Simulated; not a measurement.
Band offset of AlAs/InP (111) on Ge by the potential line-up, from a (111) superlattice of 4 double layers of AlAs and 5 of InP (both in the zinc blende type), in-plane lattice that of Ge; the cell holds Al4As4In5P5. Offsets are the edge of InP less that of AlAs.

Methods: PBE (plane waves to 420 eV, PAW); HSE06 (plane waves to 420 eV, PAW). Geometries and values that name no level are of the first. Scalar-relativistic, without spin–orbit coupling; PBE gaps are too small against experiment. Its k-point mesh 9×9×1, Fermi–Dirac width 0.01 eV. HSE06 ran on meshes of its own (6×6×2); its edges and gaps are taken over the mesh and over extra points off it, mostly where PBE has its edges.

```csv
quantity (eV),AlAs,InP
valence edge over the bulk's mean potential (HSE06),0.602,3.362
conduction edge over the same (HSE06),2.702,4.621
```

In the superlattice the mean electrostatic potential energy in InP lies -2.417 eV against that in AlAs (PBE).

Question: Work out the offsets.

Answer: Valence: 3.362 − (0.602) + (-2.417) = +0.34 eV. Conduction: 4.621 − (2.702) + (-2.417) = -0.50 eV.
